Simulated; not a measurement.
Consider Ga₂O₃ (space group C2/m, No. 12).

```xyz
10
Lattice="6.1389 -1.5237 0.0000 6.1389 1.5237 0.0000 -1.3782 0.0000 5.6446" Properties=species:S:1:pos:R:3 pbc="T T T"
Ga     0.0147     0.0000     4.4889
Ga    10.8849     0.0000     1.1557
Ga     7.6549     0.0000     1.7749
Ga     3.2447     0.0000     3.8697
O      1.8779     0.0000     0.6182
O      9.0217     0.0000     5.0265
O      1.3513     0.0000     3.1767
O      9.5483     0.0000     2.4679
O      5.7404     0.0000     1.4449
O      5.1592     0.0000     4.1997
```

Cartesian axes are those of the cell as printed.

Computed with PBEsol, no SOC.

It is then changed as follows: a pure shear with ε_xy = ε_yx = -0.0099; the atoms relax in the strained cell.

**Question.** What is the electron mass in the strained cell, how large is the largest internal atomic displacement, and how does the energy change relative to the base?

**Answer.** The electron mass is 0.24 mₑ along y, 0.22 mₑ across (at Γ); the largest internal atomic displacement comes out as 0.016 Å; the energy rises by 1.2 meV/atom.

The levels and masses belong to the bands next to the band gap. Effective masses come from finite differences of ±0.01 Å⁻¹. Stability against distortions was not tested.
